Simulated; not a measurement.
Si on the 1x1 (111) surface of fcc Au (the real clean face reconstructs), one in a 2x2 cell, energies for each (29.9 Å²). Energies are against bulk silicon, per atom (not a free Si atom), without zero-point or thermal terms; each row is named by its start.

Method: PBE (plane waves to 420 eV, PAW).

Slab: 17 atoms, 7.2 Å thick at the start under the adsorbate (thin: gaps and levels are the slab's own); k 6x6x1, smearing 0.1 eV, dipole-corrected; 8 atoms held, the rest relaxed; each run with such symmetry as its start has; spin-polarised, no spin-orbit, no U, no dispersion correction.

A negative adsorption energy means that the adsorbate is more stable on the surface than in its reference. Starts that drift may end in the same place. Heights count from the host atoms within 0.3 Å of the top one.

```csv
starting site,E_ads (eV),height (Å),nearest host atom (Å),bonded to,Δ work function (eV),lateral drift (Å),moment (μB)
top Au,?,1.87,Au 2.27,Au,-0.56,0.0,0.0
hollow Au-Au-Au over Au at depth 2.4 Å,0.51,1.66,Au 2.41,3 Au,-0.25,0.0,0.0
hollow Au-Au-Au over Au at depth 4.8 Å,0.41,1.66,Au 2.41,3 Au,-0.23,0.0,0.0
bridge Au-Au (span 2.9 Å),0.41,1.66,Au 2.41,3 Au,-0.23,0.8,0.0
```

Question: Fill in the missing entries.

Answer: 
- top Au, E_ads (eV): 1.71
